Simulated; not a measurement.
We consider cubic perovskite KZnF3, described by PBEsol-D3(BJ) (plane waves, PAW).

Settings: plane-wave cutoff 520 eV, 8×8×8 k mesh, Fermi–Dirac smearing 0.01 eV, scalar-relativistic PAW data made under PBE.

Cell (relaxed at this level):

```
KZnF3
1.0
    4.02301     0.00000     0.00000
    0.00000     4.02301     0.00000
    0.00000     0.00000     4.02301
K Zn F
1 1 3
Direct
  0.00000   0.00000   0.00000
  0.50000   0.50000   0.50000
  0.50000   0.00000   0.50000
  0.00000   0.50000   0.50000
  0.50000   0.50000   0.00000
```

**Question.** What does this level give for the bulk modulus B0, band gap, smallest direct gap on the k points sampled and pressure derivative B′ of the bulk modulus?

**Answer.** 
- bulk modulus B0 = 84.5 GPa
- band gap = 3.77 eV (indirect)
- smallest direct gap on the k points sampled = 5.71 eV
- pressure derivative B′ of the bulk modulus = 4.7

Measured, for comparison: bulk modulus 80 GPa (temperature not stated, not corrected to a static lattice, (C11+2C12)/3; as tabulated in Vaitheeswaran et al. (2016), arXiv:1609.00541). Computed (rounded) less measured: bulk modulus +6 %. A static lattice is as a rule a little smaller and stiffer than an uncorrected measurement, which narrows the difference in the bulk modulus and would widen misses of the other sign.

The computed numbers hold no vibrational or temperature effects.

The result took roughly 60 core-seconds.
